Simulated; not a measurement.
Start from Au in the fcc (Cu type) structure (space group Fm-3m, No. 225; relaxed with 0.1 eV smearing).

```xyz
1
Lattice="0.0000 2.0789 2.0789 2.0789 0.0000 2.0789 2.0789 2.0789 0.0000" Properties=species:S:1:pos:R:3 pbc="T T T"
Au     0.0000     0.0000     0.0000
```

Cartesian axes are those of the cell as printed.

Level of theory: PBE (PAW, without spin-orbit coupling).

Strains are applied to the cell and any free atomic positions relax.

One change was made to it. Results:

| quantity | base | after |
|---|---|---|
| energy relative to the base (free energy F) | 0 meV/atom | +0.3 meV/atom |
| shortest interatomic distance | 2.940 Å | 2.915 Å |
| pressure (mean of the normal stresses, compression positive) | 0.0 GPa | 0.0 GPa |

Which change produced these results?
(A) tensor shear ε_xy = +1.14 %
(B) tensor shear ε_xy = +0.86 %
(C) tensor shear ε_xy = +0.57 %

B, tensor shear ε_xy = +0.86 %. For comparison, the shortest interatomic distance in the other runs: tensor shear ε_xy = +1.14 % gives 2.907 Å; tensor shear ε_xy = +0.57 % gives 2.923 Å.

Whether these cells are dynamically stable was not tested.
